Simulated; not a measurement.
# SrTe: stress against strain

SrTe (rock salt, Fm-3m, 37.917 Å³/atom at rest, cube axes along x, y and z) under a strain ε along a cube axis (axis z), the other axes held. PBE in a plane-wave DFT program (PAW, default set), 420 eV, 9×9×9 Γ-centred mesh, Fermi-Dirac smearing 0.05 eV; ions are relaxed within the symmetry of each cell. Stress is positive for a compressed cell.

Here s stands for strain and y for stress zz.

| strain (%) | stress zz (GPa) |
|---|---|
| -1.50 | 1.23 |
| -1.00 | 0.79 |
| -0.50 | 0.38 |
| 0.00 | -0.01 |
| 0.50 | -0.37 |
| 1.00 | -0.71 |
| 1.50 | -1.03 |
| 3.00 | ? |

Task: Using a straight line, estimate the missing y at s = 3.00 from the other rows, showing the fit.

Result: Means: s 0, y 0.040. About the means, the sum of products is -5.2650 and the sum of squares of s is 7.0000; the slope is their ratio. Least squares gives y = 0.040 - 0.7521·s. Residuals (row less fit): 0.062, -0.002, -0.036, -0.050, -0.034, 0.002, 0.058; standard error 0.049 (degrees of freedom: 5). The slope gives the elastic constant C11 = 75 ± 1.9 GPa. At the withheld row, y = 0.040 - 0.7521 × 3.0 = -2.216 GPa. The calculation gives -1.86 GPa, 0.356 GPa above the prediction (11.5 % of the range of y in the table). The row lies outside the fitted rows, so this is an extrapolation. From the scatter of the fitted rows alone, a prediction at this place has a standard error of 0.077 GPa, so the miss is 4.6 times that.

One order more, fitted to all 13 runs of the series, follows each within 0.01, so the miss is the next term of a smooth law. Rows are the converged runs of the series near zero and its far end; series whose fitted rows scatter by over a few per cent of the range, as at a crossing or softening among them, aren't shown in this form. Most that stay on the fit to the last digits aren't either.
